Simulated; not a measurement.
# What x(Ni) = 0.5, 4 atoms, I4_1/amd does to Cu

Take Cu in the fcc (Cu type) structure (space group Fm-3m, No. 225; a = 3.577 Å) as the base.

The other end (x = 1) is Ni in the fcc (Cu type) structure (space group Fm-3m, No. 225; ferromagnetic): 10.52 Å³/atom, gap zero.

Perturbation: a fraction x = 0.5 of the Cu sites is given to Ni, ordered in a cell of 4 atoms (starting symmetry I4_1/amd) and fully relaxed.

Computed with r2SCAN/PAW, no SOC. Γ-centred 18×18×18 mesh, Fermi–Dirac width 0.05 eV, for the changed cell.

The volume per atom falls by 0.52 Å³ to 10.92 Å³ and the density increases by 0.07 g/cm³ (9.22 g/cm³ → 9.29 g/cm³). The shortest interatomic distance drops by 0.088 bohr, from 4.779 bohr to 4.691 bohr and the band gap is still zero. The magnetic state becomes ferromagnetic (base: not spin-polarised) and the largest site moment goes from zero to 0.52 μB. The mixing energy is +0.06 eV/atom (to 0.01 eV only: unlike meshes or grids) and the deviation of the volume from the linear (Vegard-type) interpolation comes out as -0.5 %.

Final structure:

```
CELL_PARAMETERS angstrom
     -1.77206     1.77206     3.47741
      1.77206    -1.77206     3.47741
      1.77206     1.77206    -3.47741
ATOMIC_POSITIONS crystal
  Ni 0.00000 0.00000 0.00000
  Cu 0.50000 0.50000 0.00000
  Cu 0.25000 0.75000 0.50000
  Ni 0.75000 0.25000 0.50000
```

Cost of the whole job for the changed cell (relaxation, final SCF and bands): very roughly 40 core-minutes.

Other magnetic orders, which the real material may have, were not ruled out. These are small ordered cells, not random alloys; other orderings at the same x differ. No phonon test of stability was made. Spin-polarised in the final run: CuNi and Ni; the other runs are not.
